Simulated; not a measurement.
**Ge, response to strain**

The reference is Ge in the diamond structure (space group Fd-3m, No. 227).

```xyz
2
Lattice="0.0000 2.8808 2.8808 2.8808 0.0000 2.8808 2.8808 2.8808 0.0000" Properties=species:S:1:pos:R:3 pbc="T T T"
Ge     0.0000     0.0000     0.0000
Ge     1.4404     1.4404     1.4404
```

Cartesian axes are those of the cell as printed.

Strains are applied to the cell and any free atomic positions relax.

The values are results of PBE, PAW, 420 eV (spin-orbit coupling left out), not measurements.

Notes on the quantities. pressure: mean of the normal stresses, compression positive; energy relative to the base: free energy F.

```tsv
case	pressure	energy relative to the base	volume per atom
base	0.0 GPa	0 meV/atom	23.91 Å³
uniaxial strain ε_zz = −3.00 %	[?]	+7.1 meV/atom	23.19 Å³
uniaxial strain ε_zz = −0.50 %	0.3 GPa	+0.2 meV/atom	23.79 Å³
uniaxial strain ε_zz = +0.50 %	-0.3 GPa	+0.2 meV/atom	24.03 Å³
uniaxial strain ε_zz = +1.00 %	[?]	+0.8 meV/atom	24.15 Å³
uniaxial strain ε_zz = +1.50 %	-0.8 GPa	+1.7 meV/atom	24.27 Å³
uniaxial strain ε_zz = +2.00 %	-1.1 GPa	+3.0 meV/atom	24.39 Å³
uniaxial strain ε_zz = +2.50 %	-1.4 GPa	+4.7 meV/atom	24.51 Å³
uniaxial strain ε_zz = +3.00 %	-1.6 GPa	+6.7 meV/atom	24.63 Å³
```

Fill in the withheld entries from the trend.


- uniaxial strain ε_zz = −3.00 %, pressure: 1.9 GPa
- uniaxial strain ε_zz = +1.00 %, pressure: -0.6 GPa

Whether these cells are dynamically stable was not tested.
